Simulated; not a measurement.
**Response to strain in LiF**

The reference is LiF in the rock salt structure (space group Fm-3m, No. 225; a = 4.068 Å). Axes: x, y, z lie along the cube axes.

Strains are applied to the cell and any free atomic positions relax; under biaxial strain the out-of-plane vector relaxes too.

Calculations: plane-wave PAW DFT at the PBE level (unnamed code 420 eV), without spin-orbit coupling.

Notes on the quantities. in-plane stress: mean in-plane stress (compression positive); energy relative to the base: free energy F.

| variant | in-plane stress | ratio −ε⊥/ε∥ | energy relative to the base |
|---|---|---|---|
| base | – | – | 0 meV/atom |
| biaxial strain −3.00 %, plane normal [001], relaxed out of plane | +4.2 GPa | 0.96 | +6.2 meV/atom |
| biaxial strain −2.50 %, plane normal [001], relaxed out of plane | +3.4 GPa | 0.94 | ? |
| biaxial strain −2.00 %, plane normal [001], relaxed out of plane | +2.6 GPa | 0.92 | +2.6 meV/atom |
| biaxial strain −1.50 %, plane normal [001], relaxed out of plane | ? | 0.91 | +1.4 meV/atom |
| biaxial strain −1.00 %, plane normal [001], relaxed out of plane | +1.2 GPa | 0.89 | +0.6 meV/atom |
| biaxial strain −0.50 %, plane normal [001], relaxed out of plane | +0.6 GPa | – | +0.2 meV/atom |
| biaxial strain +1.00 %, plane normal [001], relaxed out of plane | -1.1 GPa | 0.83 | +0.6 meV/atom |
| biaxial strain +2.00 %, plane normal [001], relaxed out of plane | -2.0 GPa | 0.80 | +2.2 meV/atom |
| biaxial strain +2.50 %, plane normal [001], relaxed out of plane | -2.4 GPa | 0.79 | +3.4 meV/atom |

### Question
Complete the table.

### Answer

- biaxial strain −2.50 %, plane normal [001], relaxed out of plane, energy relative to the base: +4.2 meV/atom
- biaxial strain −1.50 %, plane normal [001], relaxed out of plane, in-plane stress: +1.9 GPa

Stability against distortions was not tested.
